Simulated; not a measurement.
Migration barriers: Au vacancy in Al2Au (Fm-3m), neutral cell

System: Au vacancy in Al2Au (Fm-3m) (neutral cell). Method: PBE, PAW (plane waves to 420 eV).

Cell of 48 host sites held at the relaxed PBE lattice; a 2×2×3 k-point mesh shifted by half a step; Fermi-Dirac width 0.10 eV, spin-restricted; finite-size errors left in. Energies are static. Spin-orbit coupling is left out. Forms of the defect that were not tried may lie lower.

Barriers: single points on a 3×3×5 k-point mesh shifted by half a step at the bands' geometries.

| Route | Start site over the lowest site run (eV) | Hop (Å) | Forward barrier (eV) | Backward barrier (eV) | Neighbours at the start | Neighbours at the saddle | Saddle order | Forward, on the band's own sampling (eV) |
|---|---|---|---|---|---|---|---|---|
| one Al neighbour of the other sublattice jumps into the vacancy and becomes an antisite | 0.00 | 2.10 | 0.43 | 0.06 | Al at 2.84, 2 Al at 2.85, 2 Al at 3.11, Al at 3.22; 3 Au at 2.65 Å | 2 Al at 2.62, Al at 2.64, 2 Al at 2.89, Al at 2.94 Å | not checked, on a symmetry element | 0.44 |

Paths come from CI-NEB runs.  A band can be held on a symmetry element, so unchecked saddle points there may be too high. A further band (one Au atom jumps into the vacancy from a nearby Au site, 4.20 Å) gave 2.71 eV forward on its own sampling, 2.71 eV above the lowest site run, but a shoulder points to a second hump between its images, so it is not taken as a result.

The whole set of runs took roughly 5 core-hours.
